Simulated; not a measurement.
# Alloy series in Li

The parent structure is Li in the bcc (W type) structure (space group Im-3m, No. 229).

```xyz
1
Lattice="-1.7176 1.7176 1.7176 1.7176 -1.7176 1.7176 1.7176 1.7176 -1.7176" Properties=species:S:1:pos:R:3 pbc="T T T"
Li     0.0000     0.0000     0.0000
```

The other end (x = 1) is K in the bcc (W type) structure (space group Im-3m, No. 229): 73.56 Å³/atom, gap zero.

K replaces a fraction x of Li; each row is one arrangement (x, atoms in the cell, starting space group or random), fully relaxed.

Levels (PAW): PBE (420 eV, spin-orbit coupling left out); r2SCAN (500 eV, without spin-orbit coupling).

The base cell above is that of PBE; each level relaxes its own structures.

Notes on the quantities. mixing energy: to 0.01 eV only: unlike meshes or grids.

```json
[
 {"case": "x(K) = 0.25, 4 atoms, R-3m", "mixing energy, PBE": "+0.19 eV/atom", "mixing energy, r2SCAN": "+0.18 eV/atom"},
 {"case": "x(K) = 0.25, 4 atoms, Cmmm", "mixing energy, PBE": "+0.10 eV/atom", "mixing energy, r2SCAN": "+0.10 eV/atom"},
 {"case": "x(K) = 0.5, 4 atoms, Fd-3m", "mixing energy, PBE": "+0.16 eV/atom", "mixing energy, r2SCAN": "+0.15 eV/atom"},
 {"case": "x(K) = 0.75, 4 atoms, Immm", "mixing energy, PBE": "+0.10 eV/atom", "mixing energy, r2SCAN": "+0.09 eV/atom"}
]
```

The two levels differ by at most about 0.02 eV/atom. Near ties aside, they put the cases in the same order.

These are small ordered cells, not random alloys; other orderings at the same x differ. Stability against distortions was not tested. Under x(K) = 0.25, 4 atoms, Cmmm and x(K) = 0.25, 4 atoms, Cmmm the cell changed shape so far that it is another structure.
